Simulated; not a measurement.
La on the 1x1 (001) surface of tetragonal WSi2 (cut with top plane Si), one in a 2x2 cell, energies for each (41.7 Å²). Energies are against an atom of fcc La, without zero-point or thermal terms; each row is named by its start.

Level of theory: PBE (plane waves to 420 eV, PAW).

Q: Which site binds most strongly?
A. bridge Si-Si (span 3.2 Å)
B. top Si
C. over W at depth 1.3 Å

A: C, over W at depth 1.3 Å. Adsorption energies: over W at depth 1.3 Å -1.68 eV; bridge Si-Si (span 3.2 Å) -0.83 eV; top Si 0.43 eV.
